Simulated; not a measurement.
A bare Pt wire along [110], 9 atoms a period, stretched and compressed along its axis from its relaxed period of 2.654 Å, atoms relaxed at each length.

The numbers are results of PBE (plane waves to 420 eV, PAW), not measurements. Mesh 1×1×22. No spin polarisation, so a magnetic state wasn't tested. One-dimensional cell, images about 11 Å apart. An idealised model, cut from the bulk lattice. Symmetry and one short period hold its shape; lower forms weren't sought. Values not marked SOC lack spin–orbit coupling. Buckling under compression is shut out by symmetry and the short period. Energies are free energies at a Fermi–Dirac width of 0.05 eV, from the unstrained cell.

```
strain (%)  energy (meV a period)  axial force (nN)
----------  ---------------------  ----------------
-3.0                         +186             -8.18
-1.5                            ?                 ?
0.0                             0             +0.02
+1.5                            ?                 ?
+3.0                         +145             +5.36
+6.0                         +492             +8.14
```

Fill in the missing entries.


- -1.5, energy (meV a period): +42
- -1.5, axial force (nN): -3.61
- +1.5, energy (meV a period): +40
- +1.5, axial force (nN): +3.07
